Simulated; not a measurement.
## Unnamed-code run on K3Sb (P6_3/mmc, 8 atoms in the cell): self-consistent single point

Method: LDA (PW92), default PAW files made with PBE (plane waves; the unnamed code).

Input:

Unnamed-code input:
```yaml
# K3Sb
crystal:
  lattice:
    - [6.05530900, 0.00000000, 0.00000000]
    - [-3.02765500, 5.24405200, 0.00000000]
    - [0.00000000, 0.00000000, 10.74530700]
  atoms:
    - { symbol: K, position: [0.33333300, 0.66666700, 0.91784000] }
    - { symbol: K, position: [0.66666700, 0.33333300, 0.08216000] }
    - { symbol: K, position: [0.66666700, 0.33333300, 0.41784000] }
    - { symbol: K, position: [0.33333300, 0.66666700, 0.58216000] }
    - { symbol: K, position: [0.00000000, 0.00000000, 0.25000000] }
    - { symbol: K, position: [0.00000000, 0.00000000, 0.75000000] }
    - { symbol: Sb, position: [0.66666700, 0.33333300, 0.75000000] }
    - { symbol: Sb, position: [0.33333300, 0.66666700, 0.25000000] }
basis:
  ecutwfc: 420.0 eV
kpoints:
  mp_grid: { grid: [5, 5, 3] }
hamiltonian:
  xc: lda
  pseudopotentials: { kind: paw }
scf:
  occupations: { method: fermi_dirac, width: 0.02 eV }
output:
  forces: true
  eigenvalues: true
  stress: true
```

Output, abridged:

```
WARN the atoms were moved onto the symmetric positions of the space group found under crystal.symmetry.tolerance 1.0e-5 (fractional …
WARN dft: RAYON_NUM_THREADS=1 ignored (pool sized by the plan → 1); use --threads N
Pseudopotentials: kind: paw
Pseudopotential: K, paw, valence charge 9
Pseudopotential: Sb, paw, valence charge 15
Crystal: 8 atoms, lattice volume = 341.210 Å³
Basis set: ecut = 420 eV, 6629 PW (Γ)
Bands: 51, of which v1, the nominal top of the filled ones, is band 42 counted from 1 (41 counted from 0)
Symmetry: 24 space group operations
Space group: P63/mmc (ITA 194), of the structure as read, at distance tolerance 7.0e-5 Å
k-points: 10 of 75
PAW frozen core: K, regenerated for the run's functional, and the local potential with it
PAW frozen core: Sb, regenerated for the run's functional, and the local potential with it
Initial density: superposition of atomic densities (neutral atoms: chi_scale 0, normalization atom), corrected by the library's trained network
Initial wavefunctions: pseudopotential atomic-orbital guess
Eigensolver: davidson
Functional: x = slater, c = lda
SCF iter   1: F=—  HF=-21652.759424 eV  |F-HF|=—  |Δ(HF+E_count)|=         —  Δρ=4.95e-3  dr2=3.78e-2  ethr=1.77e-3  ⟨swp⟩=11.2  Hψ=2465  notcnv=0
all-band conjugate gradients solve this SCF's bands
preconditioner: auto → Resta (q_TF=auto, 2.160 Å⁻¹)
SCF iter   2: F=—  HF=-21652.755570 eV  |F-HF|=—  |Δ(HF+E_count)|=   3.85e-3  Δρ=2.46e-3  dr2=9.50e-3  ethr=4.50e-5  ⟨swp⟩=3.6  Hψ=845  notcnv=0  defer=27
SCF iter   3: F=—  HF=-21652.754559 eV  |F-HF|=—  |Δ(HF+E_count)|=   1.01e-3  Δρ=2.36e-4  dr2=2.49e-4  ethr=1.13e-5  ⟨swp⟩=2.1  Hψ=576  notcnv=0  defer=27
SCF iter   4: F=—  HF=-21652.754636 eV  |F-HF|=—  |Δ(HF+E_count)|=   7.70e-5  Δρ=7.29e-5  dr2=2.18e-5  ethr=2.97e-7  ⟨swp⟩=2.4  Hψ=770  notcnv=0  defer=27
SCF iter   5: F=—  HF=-21652.754823 eV  |F-HF|=—  |Δ(HF+E_count)|=   1.87e-4  Δρ=1.69e-5  dr2=2.38e-6  ethr=2.60e-8  ⟨swp⟩=2.9  Hψ=867  notcnv=0  defer=27
SCF iter   6: F=—  HF=-21652.754823 eV  |F-HF|=—  |Δ(HF+E_count)|=   3.40e-7  Δρ=4.84e-6  dr2=1.63e-7  ethr=2.83e-9  ⟨swp⟩=3.0  Hψ=817  notcnv=0  defer=27
SCF iter   7: F=-21652.754823 eV  HF=-21652.754823 eV  |F-HF|=1.53e-8  |Δ(HF+E_count)|=   3.93e-8  Δρ=2.39e-6  dr2=2.17e-8  ethr=1.19e-10  ⟨swp⟩=11.8  Hψ=2263  notcnv=0
SCF 1 converged in 7 iterations: F = -21652.754823 eV  dr2 = 2.17e-8
SCF converged after 7 iterations
Free energy (F): -21652.754823 eV
Harris-Foulkes:  -21652.754823 eV  (|F-HF|=1.53e-8)
Internal energy: -21652.754800 eV  (E = F + TS)
E sigma→0 (E₀):  -21652.754812 eV
Entropy (-TS):   -0.000023 eV (-0.003 meV/atom)
Fermi energy:    3.667057 eV
--- Per-component energies (eV) ---
  E_band       = -1150.058293
  E_kinetic    = 1935.528431
  E_local      = -7948.834733  (includes V_loc(G=0)·N_el)
  E_nonlocal   = 827.312212
  E_hartree    = 3192.887943
  E_xc         = -1070.222351
  E_vxc        = -1171.557207  (∫ρ·V_xc dr)
  E_paw        = -13311.728262  (= ΣΔE_a)
  E_vpaw       = -1178.280087  (= ΣTr[D̂ρ^β])
  E_aug_tail   = -0.000023  (compensation charges beyond the density's cutoff)
  E_ewald      = -5280.360664
  E_core_change = 2.662647  (= ΣΔE_core)
  E_smearing   = -0.000023  (= −TS)
  E_closure    = 0.000000  (closes the sum)
  Σ components = -21652.754823   (vs F -21652.754823, Δ=0.00e0)
--- Forces (eV/Å), atoms counted from 1 ---
  atom   1  K      0.00000000    -0.00000000     0.01803182
  atom   2  K     -0.00000000     0.00000000    -0.01803182
  atom   3  K     -0.00000000     0.00000000     0.01803182
  atom   4  K      0.00000000    -0.00000000    -0.01803182
  atom   5  K      0.00000000    -0.00000000     0.00000000
  atom   6  K     -0.00000000     0.00000000     0.00000000
  atom   7  Sb     0.00000000     0.00000000     0.00000000
  atom   8  Sb    -0.00000000     0.00000000     0.00000000
  max |Σ_I F_I| component: 6.94e-18 eV/Å
--- Stress (GPa, compression-positive) ---
       -1.139783       0.000000      -0.000000
        0.000000      -1.139783       0.000000
       -0.000000       0.000000      -1.065620
  P = ⅓ Tr σ = -1.1151 GPa (-11.151 kbar)
  The stress holds the Pulay correction. Without it, at fixed plane waves, as pw.x and ABINIT print it: P = -1.1231 GPa
--- Band table (eV; the first three rows and the last of 10) ---
  k-point 0: bands = ["-27.0353", "-27.0153", "-27.0132", "-26.9932", "-26.7313", "-26.7311", "-23.3216", "-23.3215", "-23.3132", "-23.3132", "-23.3131", "-23.3131", "-23.3089", "-23.3089", "-23.3089", "-23.3089", "-10.8179", "-10.8005", "-10.8005", [...]
  k-point 1: bands = ["-27.0325", "-27.0248", "-27.0037", "-26.9961", "-26.7312", "-26.7312", "-23.3216", "-23.3216", "-23.3132", "-23.3132", "-23.3131", "-23.3131", "-23.3089", "-23.3089", "-23.3089", "-23.3089", "-10.8126", "-10.8020", "-10.7935", [...]
  k-point 2: bands = ["-27.0332", "-27.0148", "-27.0135", "-26.9951", "-26.7315", "-26.7314", "-23.3217", "-23.3216", "-23.3132", "-23.3132", "-23.3131", "-23.3131", "-23.3089", "-23.3089", "-23.3088", "-23.3088", "-10.8303", "-10.8213", "-10.8096", [...]
  k-point 9: bands = ["-27.0248", "-27.0225", "-27.0052", "-27.0030", "-26.7320", "-26.7319", "-23.3217", "-23.3217", "-23.3132", "-23.3132", "-23.3131", "-23.3131", "-23.3089", "-23.3089", "-23.3086", "-23.3086", "-10.8460", "-10.8372", "-10.8122", [...]
```

The run converged in 7 iterations.

The starting cell comes from a database of computed structures (which also holds hypothetical and non-ambient phases and stackings), without a prior relaxation at this level. Its lattice was rescaled by up to half a per cent. Spin-orbit coupling is off. The unnamed code's pressure includes its estimate of the finite-basis (Pulay) stress.
